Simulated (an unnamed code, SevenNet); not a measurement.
For ZnCu2GeS4 (I-42m, No. 121; start mp-6408), the machine-learned potential SevenNet-l3i5 (trained on PBE and PBE+U data) gives:

| Property | Result |
|---|---|
| lattice constant a | 5.328 Å |
| c axis length | 10.713 Å |

Q: What does LDA (plane waves, PAW; the unnamed code) give for the same quantities?

A: 
- lattice constant a: 5.201 Å (falls by 2.4 %)
- lattice parameter c: 10.417 Å (decreases by 2.8 %)

Changes are worked out from the printed values.

Unless a cell is named, each level is at its own relaxed cell (SevenNet-l3i5 19.01, LDA 17.61 Å³/atom).

Caveats: the relaxation could not lower the start's symmetry, so the cell can be a saddle point above a distorted one (SevenNet-l3i5, LDA). The unnamed code's density-functional and Hartree–Fock values are scalar-relativistic unless marked +SOC, with PAW data made under PBE.

A start named mp-… is a Materials Project structure, which can be a computed phase never made.
